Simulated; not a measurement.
MgSe under load (space group Immm), PBEsol with spin-orbit coupling, rigid bands. Condition of this run: uniaxial stress along [110] of 1 GPa (compression positive) (the target of the relaxation). Band gap 1.60 eV, N_c = 1.05e19 cm⁻³ and N_v = 2.25e19 cm⁻³ at 300 K, conductivity masses along x (a = (-0.02, 2.72, 2.73) Å; b = (2.72, -0.02, 2.73) Å; c = (2.70, 2.70, 0.00) Å) of 0.308 mₑ (electrons) and 0.781 mₑ (holes). Take k_BT = 0.02585 eV.

Task: Find the intrinsic carrier density and the intrinsic Fermi level.

Result: n_i = √(N_c N_v) exp(−E_g/2k_BT) = 1.54e19 × exp(−30.95) = 5.6e5 cm⁻³. The level lies (k_BT/2) ln(N_v/N_c) = 10 meV from mid-gap (positive towards the conduction band). Each 0.1 eV added to the gap lowers n_i by a factor of 6.9.

Task: What thermal injection velocity √(2k_BT/πm) limits a ballistic channel along the direction named?

Result: 9.69e6 cm/s for electrons and 6.09e6 cm/s for holes, a ratio of √(m_h/m_e) = 1.59, for dilute carriers.

Task: A film of it is 8 nm thick, with its normal along the direction named. Estimate the confinement energies in an infinite well.

Result: ħ²π²/(2m t²) = 0.376 eV·nm²/(m/mₑ × t²) gives 19.1 meV for electrons and 7.52 meV for holes, so the gap would widen to about 1.63 eV. Finite barriers and nonparabolic bands lower this, and with several valleys or bands the heaviest mass along the normal sets the lowest level, not this average.

Rigid bands with the computed gap; masses take one relaxation time for all states.
